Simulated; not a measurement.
Si on the 1x1 (111) surface of fcc Rh, one in a 1x1 cell, energies for each (6.4 Å²). Energies are against an atom in bulk silicon (not a free atom), without zero-point or thermal terms; each row is named by its start.

The numbers are results of PBE (plane waves to 420 eV, PAW), not measurements.

Slab: 4 Rh layers (5 atoms a cell with the Si), 6.5 Å thick at the start under the adsorbate (thin: gaps and levels are the slab's own); k 12x12x1, smearing 0.1 eV, dipole-corrected; 2 atoms held, the rest relaxed; each run with such symmetry as its start has; spin where the adsorbate may keep a moment, no spin-orbit, no U, no dispersion correction.

A negative adsorption energy means that the adsorbate is more stable on the surface than in its reference. Starts that drift may end in the same place. Heights count from the host atoms within 0.3 Å of the top one.

```tsv
starting site	E_ads (eV)	height (Å)	nearest host atom (Å)	bonded to	Δ work function (eV)	lateral drift (Å)	moment (μB)
top Rh	-0.28	2.33	Rh 2.33	Rh	-0.69	0.0	0.0
hollow Rh-Rh-Rh over Rh at depth 2.2 Å	-0.75	1.93	Rh 2.48	3 Rh	-0.13	0.0	–
hollow Rh-Rh-Rh over Rh at depth 4.4 Å	-0.72	1.93	Rh 2.49	3 Rh	-0.17	0.0	–
bridge Rh-Rh (span 2.7 Å)	-0.75	1.93	Rh 2.48	3 Rh	-0.13	0.8	–
```
